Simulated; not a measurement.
## What pressure 0.7 GPa does to ZrSiS

Base system: ZrSiS (space group P4/nmm, No. 129; a = 3.519 Å, c = 8.029 Å).

It is then changed as follows: a hydrostatic pressure of 0.7 GPa.

Level of theory: PBEsol (PAW, without spin-orbit coupling). Γ-centred 13×13×6 mesh, Fermi–Dirac width 0.05 eV.

The volume per atom falls by 0.08 Å³ to 16.49 Å³ and the lattice parameter a drops by 0.0055 Å, from 3.519 Å to 3.513 Å. The c/a ratio hardly moves (2.282 against 2.281) and the shortest interatomic distance decreases by 0.004 Å (2.488 Å → 2.484 Å). The enthalpy H = E + PV relative to the base's energy amounts to +0.07 eV/atom and the band gap is still zero.

Cost of the whole job for the changed cell (relaxation, final SCF and bands): about 70 core-seconds (a rough figure).

Load acts through the strain it causes; cell and atoms are relaxed under it. No phonon test of stability was made. The final runs are not spin-polarised. ZrSiS is a nodal-line semimetal, so the zero gap is a property of the material; spin-orbit coupling, left out here, opens small gaps along the nodal line.
